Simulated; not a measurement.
Results of r²SCAN+SOC (PAW) for ZnSnO₃ (R-3, No. 148; structure not from a measured cell).

Run with plane-wave cutoff 560 eV, 8×8×8 k mesh, Fermi–Dirac smearing 0.01 eV, PAW data made under PBE.

Cell (relaxed with PBEsol):

```
SnZnO3
1.0
    2.65354     1.53202     4.67542
   -2.65354     1.53202     4.67542
    0.00000    -3.06405     4.67542
Zn Sn O
2 2 6
Direct
  0.36500   0.36500   0.36500
  0.63500   0.63500   0.63500
  0.14916   0.14916   0.14916
  0.85084   0.85084   0.85084
  0.04961   0.44640   0.75760
  0.95039   0.55360   0.24240
  0.75760   0.04961   0.44640
  0.24240   0.95039   0.55360
  0.44640   0.75760   0.04961
  0.55360   0.24240   0.95039
```

Q: Predict the band gap and smallest direct gap on the k points sampled.

A: 
- band gap = 2.13 eV (indirect)
- smallest direct gap on the k points sampled = 2.19 eV

Note: cell and atoms aren't relaxed at this level (largest force component 0.18 eV/Å, pressure -0.8 GPa).

Computed values are for the static lattice.

It cost around 40 core-minutes (rough) of CPU time.
